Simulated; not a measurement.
Start of a relaxation of a free triangular strip chain of W atoms:

```yaml
crystal:
  lattice:
    - [13.50000, 0.00000, 0.00000]
    - [0.00000, 11.00000, 0.00000]
    - [0.00000, 0.00000, 2.43000]
  atoms:
    - { symbol: W, position: [0.42500, 0.50000, 0.00000], spin: 1.5 }
    - { symbol: W, position: [0.57500, 0.50000, 0.50000], spin: 1.5 }
```

These are PBE (plane waves to 420 eV, PAW) values and carry that method's errors. Mesh 1×1×124. Collinear spin, started with parallel moments. It repeats along c; a and b span vacuum. A hypothetical model. Values not marked SOC lack spin–orbit coupling. Fermi–Dirac width 0.02 eV. Atoms and the period are free.

**Question.** What does it relax into, and how much energy is released?

**Answer.** The free energy falls by 0.524 eV a period.

```yaml
crystal:
  lattice:
    - [13.50000, 0.00000, 0.00000]
    - [0.00000, 11.00000, 0.00000]
    - [0.00000, 0.00000, 2.48060]
  atoms:
    - { symbol: W, position: [0.41742, 0.50000, 0.00000] }
    - { symbol: W, position: [0.58258, 0.50000, 0.50000] }
```
